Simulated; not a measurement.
What strain tensor (xx, yy, zz, yz, xz, xy) = (+0.75, −2.06, −2.75, +0.55, +1.11, −0.44) % does to WSi2

Consider WSi₂ (space group I4/mmm, No. 139; a = 3.229 Å, c = 7.870 Å; relaxed with 0.1 eV smearing). Axes: x, y, z lie along a, b, c of the conventional cell.

Now apply this change: strain tensor (xx, yy, zz, yz, xz, xy) = (+0.75, −2.06, −2.75, +0.55, +1.11, −0.44) %, atoms relaxed at fixed cell.

All numbers come from PBE (plane waves to 420 eV, PAW, scalar-relativistic without spin-orbit coupling), earlier PAW set. Γ-centred 25×25×25 mesh, Fermi–Dirac width 0.1 eV.

```json
[
 {"quantity": "volume per atom", "base": "13.68 Å³", "changed": "13.12 Å³", "shift": "-0.555 Å³"},
 {"quantity": "energy relative to the base (free energy F)", "base": "0 meV/atom", "changed": "+35 meV/atom", "shift": "+35 meV/atom"},
 {"quantity": "pressure (mean of the normal stresses, compression positive)", "base": "0.0 GPa", "changed": "10.7 GPa", "shift": "+10.7 GPa"},
 {"quantity": "band gap", "base": "zero", "changed": "zero", "shift": "–"},
 {"quantity": "stress (xx, yy, zz, yz, xz, xy; compression positive)", "base": "–", "changed": "(2.7, 11.4, 18.1, -2.5, -4.9, 2.1) GPa", "shift": "–"}
]
```

Cost of the whole job for the changed cell (relaxation, final SCF and bands): around 40 core-minutes (rough).

Whether these cells are dynamically stable was not tested. The final runs are not spin-polarised.

The program is a code for electronic structure.
